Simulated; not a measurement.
BaBrF (P4/nmm, No. 129, 6 atoms in the cell; start COD 9011174), treated with r²SCAN0 (plane waves, PAW).

Settings: plane-wave cutoff 520 eV, 6×6×4 k mesh (along the axes of the cell as run), Fermi–Dirac smearing 0.01 eV, scalar-relativistic PAW data made under PBE.

Cell (measured lattice):

```
CELL_PARAMETERS angstrom
      4.50800     0.00000     0.00000
      0.00000     4.50800     0.00000
      0.00000     0.00000     7.44100
ATOMIC_POSITIONS crystal
  Ba 0.50000 0.00000 0.19110
  Ba 0.00000 0.50000 0.80890
  Br 0.50000 0.00000 0.64970
  Br 0.00000 0.50000 0.35030
  F  0.00000 0.00000 0.00000
  F  0.50000 0.50000 0.00000
```

Task: What does this level give for the band gap?

Result: 
- band gap = 7.09 eV (on the SCF k mesh)

Note: the file's cell can be that of a phase stable at another temperature; cell and atoms aren't relaxed at this level (largest force component 0.05 eV/Å).

Spin–orbit coupling is not included.

Computing time: about 8 core-minutes (a rough figure).

The program is an electronic-structure code.
